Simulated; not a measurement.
CsCl-type ScRu

Computed with r²SCAN (plane waves, PAW).

Numerical settings: plane-wave cutoff 500 eV, 18×18×18 k mesh, Fermi–Dirac smearing 0.1 eV, no spin polarisation, scalar-relativistic PAW data made under PBE.

Cell: relaxed at this level.

- equilibrium volume per atom = 16.30 Å³/atom
- lattice parameter a = 3.195 Å
- band gap = none

Spin–orbit coupling is not included.

The program is a quantum-chemistry and plane-wave code.
